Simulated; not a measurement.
# Response to strain in Na

The reference is Na in the bcc (W type) structure (space group Im-3m, No. 229; a = 4.226 Å; relaxed with 0.1 eV smearing). Axes: x, y, z lie along the cube axes.

Strains are applied to the cell and any free atomic positions relax; under biaxial strain the out-of-plane vector relaxes too; under stress the whole cell relaxes.

Calculations: r2SCAN (PAW, no spin-orbit coupling), earlier PAW set.

Notes on the quantities. energy relative to the base: free energy F; pressure: mean of the normal stresses, compression positive.

| case | energy relative to the base | shortest interatomic distance | pressure | space group |
|---|---|---|---|---|
| base | 0 meV/atom | 6.916 bohr | 0.0 GPa | Im-3m (No. 229) |
| biaxial strain −2.38 %, plane normal [001], relaxed out of plane | +0.4 meV/atom | 6.911 bohr | 0.0 GPa | I4/mmm (No. 139) |
| biaxial strain −4.19 %, plane normal [110], relaxed out of plane | +7.5 meV/atom | 6.626 bohr | 0.5 GPa | Fmmm (No. 69) |
| isotropic strain −4.76 % | +21 meV/atom | 6.587 bohr | 1.5 GPa | Im-3m (No. 229) |
| isotropic strain −3.15 % | +8.7 meV/atom | 6.698 bohr | 0.9 GPa | Im-3m (No. 229) |
| isotropic strain +2.39 % | +4.3 meV/atom | 7.081 bohr | -0.5 GPa | Im-3m (No. 229) |
| uniaxial strain ε_yy = +1.48 % | +0.2 meV/atom | 6.950 bohr | -0.1 GPa | I4/mmm (No. 139) |
| uniaxial strain ε_yy = +3.46 % | +1.1 meV/atom | 6.997 bohr | -0.2 GPa | I4/mmm (No. 139) |
| uniaxial stress, 1 GPa tension along z | +15 meV/atom | 6.757 bohr | – | I4/mmm (No. 139) |
| uniaxial stress, 1 GPa compression along z | +12 meV/atom | 6.893 bohr | – | I4/mmm (No. 139) |

Beyond what the load breaks, stability against distortions was not tested. Under uniaxial stress, 1 GPa tension along z the cell changed shape so far that it is another structure.
